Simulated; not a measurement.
Base system: Bi2Te3 in the Bi2Te3 type structure (space group R-3m, No. 166; a = 4.395 Å, c = 31.384 Å (hexagonal axes)).

The values are results of r2SCAN+rVV10, without spin-orbit coupling, not measurements.

For the base:

```
Property                  Result
-------------------  -----------
Lattice parameter a     439.5 pm
Gap character        direct at Γ
```

The change: the layers are restacked (one layer a cell, next layer shifted by a/√3 one way, start R-3m; a/√3 is a third of the long diagonal of a hexagonal layer's cell, and shifts in brackets are in units of the in-plane vectors) and relaxed.

Starting cell:

```xyz
5
Lattice="-2.1973 -3.8058 0.0000 -4.3945 0.0000 0.0000 -2.1973 -1.2686 -10.4614" Properties=species:S:1:pos:R:3 pbc="T T T"
Te    -4.3945    -2.5372     0.0000
Bi    -4.3945    -2.5372    -8.7490
Te    -2.1973    -1.2686    -6.7088
Bi    -6.5918    -3.8058    -4.6686
Te    -4.3945    -2.5372    -2.9562
```

What happens to the lattice parameter a and gap character?

The lattice parameter a decreases by 2.85 pm (439.5 pm → 436.6 pm); the gap character (in this cell's own zone, which can be folded) goes from direct at Γ to indirect, T–H₂ (25 % along) → Γ.

Spin-orbit coupling, missing from these scalar runs, inverts the band edges at Γ in real Bi2Te3 and changes the size and place of its gap, so the gap characters here hold for the scalar level only. Gaps are Kohn–Sham eigenvalue differences. No phonon test of stability was made.
